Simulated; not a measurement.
The parent structure is NaF in the rock salt structure (space group Fm-3m, No. 225).

```
CELL_PARAMETERS angstrom
      0.00000     2.35059     2.35059
      2.35059     0.00000     2.35059
      2.35059     2.35059     0.00000
ATOMIC_POSITIONS crystal
  Na 0.00000 0.00000 0.00000
  F  0.50000 0.50000 0.50000
```

Cartesian axes are those of the cell as printed.

The values are results of PBE, spin-orbit coupling left out, not measurements.

Before the change:

Electron mass: 0.56 mₑ (at Γ)
Band gap: 6.09 eV

The change: biaxial strain +0.42 %, plane normal [111], relaxed out of plane (Cartesian); in-plane vectors clamped, the third vector and the atoms free.

Problem. What happens to the electron mass and band gap?

Solution. The electron mass becomes 0.57 mₑ (at Γ) (base: 0.56 mₑ (at Γ)); the band gap decreases by 0.04 eV (6.09 eV → 6.05 eV).

Effective masses come from finite differences of ±0.01 Å⁻¹. Stability against distortions was not tested.
